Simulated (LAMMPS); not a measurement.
Symmetric tilt boundaries about [001] in Pt (fcc) at 0 K, each the lowest of many starting structures.

Model: classical force field (static), pair style eam, the elements' _u3.eam files (universal-3 set of Foiles, Baskes and Daw), run in LAMMPS.

```json
[
 {"rotation (°)": "59.5", "energy": "0.925 J/m²", "Σ": "65", "excess volume": "0.15 Å", "plane": "(740)"},
 {"rotation (°)": "61.9", "energy": "0.882 J/m²", "Σ": "17", "excess volume": "0.15 Å", "plane": "(530)"},
 {"rotation (°)": "64.9", "energy": "0.852 J/m²", "Σ": "85", "excess volume": "0.14 Å", "plane": "(11 7 0)"},
 {"rotation (°)": "67.4", "energy": "0.806 J/m²", "Σ": "13", "excess volume": "0.13 Å", "plane": "(320)"},
 {"rotation (°)": "70", "energy": "0.766 J/m²", "Σ": "149", "excess volume": "0.11 Å", "plane": "(10 7 0)"},
 {"rotation (°)": "71.1", "energy": "0.741 J/m²", "Σ": "37", "excess volume": "0.11 Å", "plane": "(750)"},
 {"rotation (°)": "72.1", "energy": "0.720 J/m²", "Σ": "185", "excess volume": "0.12 Å", "plane": "(11 8 0)"},
 {"rotation (°)": "73.7", "energy": "0.682 J/m²", "Σ": "25", "excess volume": "0.11 Å", "plane": "(430)"},
 {"rotation (°)": "75.8", "energy": "0.630 J/m²", "Σ": "65", "excess volume": "0.10 Å", "plane": "(970)"},
 {"rotation (°)": "77.3", "energy": "0.588 J/m²", "Σ": "41", "excess volume": "0.09 Å", "plane": "(540)"},
 {"rotation (°)": "78.6", "energy": "0.557 J/m²", "Σ": "101", "excess volume": "0.07 Å", "plane": "(11 9 0)"},
 {"rotation (°)": "79.6", "energy": "0.524 J/m²", "Σ": "61", "excess volume": "0.06 Å", "plane": "(650)"}
]
```
